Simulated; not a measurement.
A structure of GaSe on GaSe (facing atoms over hollows or bridges) off equilibrium:

```
CELL_PARAMETERS angstrom
      3.77091     0.00000     0.00000
     -1.88546     3.26571     0.00000
      0.00000     0.00000    30.90000
ATOMIC_POSITIONS crystal
  Se 0.66667 0.33333 0.29126
  Ga 0.33333 0.66667 0.32913
  Ga 0.33333 0.66667 0.40874
  Se 0.66667 0.33333 0.44660
  Se 0.50000 0.66667 0.55340
  Ga 0.83333 0.33333 0.59126
  Ga 0.83333 0.33333 0.67087
  Se 0.50000 0.66667 0.70874
```

Method: PBE+D3(BJ) (plane waves to 420 eV, PAW). Spin–orbit coupling is left out. Its k-point mesh 9×9×1, Fermi–Dirac width 0.01 eV. A dipole correction is on.

Task: What forces act on the atoms (eV/Å, in the order given)?

Result: 
| atom | Fx | Fy | Fz |
|---|---|---|---|
| Se1 | 0.001 | -0.001 | -0.081 |
| Ga2 | 0.002 | -0.002 | 0.177 |
| Ga3 | 0.004 | 0.003 | -0.160 |
| Se4 | 0.032 | -0.025 | 0.067 |
| Se5 | -0.032 | 0.025 | -0.067 |
| Ga6 | -0.004 | -0.003 | 0.160 |
| Ga7 | -0.002 | 0.002 | -0.177 |
| Se8 | -0.001 | 0.001 | 0.081 |
